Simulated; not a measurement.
Functionals compared on the (20-21) surface of hexagonal (lonsdaleite) Si in its 1x1 cell, outermost plane spacing 0.27 Å in the ideal cut, in the program (plane waves, PAW). The structure was relaxed with PBE; the other rows are single points on it, each with its references at the same level. Cutoff 420 eV (500 eV for r2SCAN).

Model: 32-atom slab, 12.2 Å thick at the start, 7x2x1 mesh, Fermi-Dirac 0.025 eV, dipole correction, all atoms relaxed; held to the part of the start's symmetry that mesh and held atoms allow; no spin (no spin-polarised run to compare, though such a face may carry moments), no spin-orbit, no U. The slab shows no gap over 0.04 eV on its mesh. These notes are the PBE run's.

```csv
functional,surface energy (J/m²),work function of the top face (eV),rough cost of the single point
PBE,1.47,4.92,–
LDA,1.62,5.08,around 2.8 core-minutes (rough)
PBEsol,___,___,very roughly 2.9 core-minutes
RPBE,1.38,4.86,about 3 core-minutes (a rough figure)
r2SCAN,1.67,5.06,roughly 7 core-minutes
```

### Question
Fill in the missing entries.

### Answer

- PBEsol, surface energy (J/m²): 1.56
- PBEsol, work function of the top face (eV): 4.95

The program is an electronic-structure code.
